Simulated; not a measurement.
The parent structure is Na in the bcc (W type) structure (space group Im-3m, No. 229; a = 4.1968 Å). Axes: x, y, z lie along the cube axes.

(Cell as relaxed with PBE.)

Levels (PAW, earlier PAW set): PBE (420 eV, without spin-orbit coupling); r2SCAN (500 eV, scalar-relativistic without spin-orbit coupling).

Each level relaxes its own structure.

```json
[
 {"base": "volume per atom", "PBE": "36.96 Å³", "r2SCAN": "37.64 Å³"},
 {"base": "lattice parameter a", "PBE": "4.197 Å", "r2SCAN": "4.222 Å"},
 {"base": "band gap", "PBE": "zero", "r2SCAN": "zero"}
]
```

The change: a free-standing slab of 6 layers (6 atoms, 1 a layer) is cut normal to [110], with 15 Å of vacuum and the in-plane cell held at bulk.

```json
[
 {"quantity": "excess energy per area of both faces (slab less bulk energy over the cell's area: twice a surface energy) (uncertain by up to 0.08 J/m²)", "PBE": "0.4 J/m²", "r2SCAN": "(withheld)"},
 {"quantity": "shortest interatomic distance", "PBE": "3.568 Å", "r2SCAN": "(withheld)"},
 {"quantity": "band gap", "PBE": "zero", "r2SCAN": "(withheld)"}
]
```

Task: What does r2SCAN give?

Result: 
- excess energy per area of both faces (slab less bulk energy over the cell's area: twice a surface energy) (uncertain by up to 0.08 J/m²), r2SCAN: 0.5 J/m²
- shortest interatomic distance, r2SCAN: 3.582 Å
- band gap, r2SCAN: zero

PBE's shortest interatomic distance lies 0.014 Å below r2SCAN's (0.4 %); the two agree on the band gap. Neither level is exact; r2SCAN is the comparison here, not a measurement.

The excess energy carries the mismatch between the slab's and the bulk's meshes. Whether these cells are dynamically stable was not tested.
